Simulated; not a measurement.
Response to strain in K

Base system: K in the bcc (W type) structure (space group Im-3m, No. 229; a = 5.2146 Å; relaxed with 0.1 eV smearing). Axes: x, y, z lie along the cube axes.

Strains are applied to the cell and any free atomic positions relax.

Computed with PBEsol, PAW, 420 eV (no spin-orbit coupling).

Notes on the quantities. energy relative to the base: free energy F.

```csv
change,energy relative to the base,volume per atom
base,0 meV/atom,70.90 Å³
tensor shear ε_xy = +1.14 %,+0.3 meV/atom,70.89 Å³
tensor shear ε_xy = +2.00 %,+1.0 meV/atom,70.87 Å³
tensor shear ε_xy = +0.29 %,0.0 meV/atom,70.90 Å³
tensor shear ε_xy = +0.86 %,+0.2 meV/atom,70.89 Å³
tensor shear ε_xy = +1.71 %,+0.7 meV/atom,70.88 Å³
tensor shear ε_xy = +1.43 %,+0.5 meV/atom,70.88 Å³
tensor shear ε_xy = +0.57 %,+0.1 meV/atom,70.90 Å³
```

Stability against distortions was not tested.
